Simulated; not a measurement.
PbI2 (R-3m, No. 166; start mp-540789): properties by level of theory

| level (code) | equilibrium lattice constant a (Å) | lattice parameter c (Å) |
|---|---|---|
| LDA | 4.464 | 40.947 |
| PBE | 4.675 | 46.980 |
| PBEsol | 4.540 | 42.577 |
| PBE-D3(BJ) | 4.553 | 42.081 |
| PBE-D4 | 4.545 | 41.974 |

Caveats: the relaxation could not lower the start's symmetry, so the cell can be a saddle point above a distorted one (LDA, PBE, PBEsol, PBE-D3(BJ), PBE-D4). The program's density-functional and Hartree–Fock values are scalar-relativistic unless marked +SOC, with PAW data made under PBE.

Static lattice: no zero-point or thermal effects.

A start named mp-… is a Materials Project structure, which can be a computed phase never made.

The program is a first-principles code.
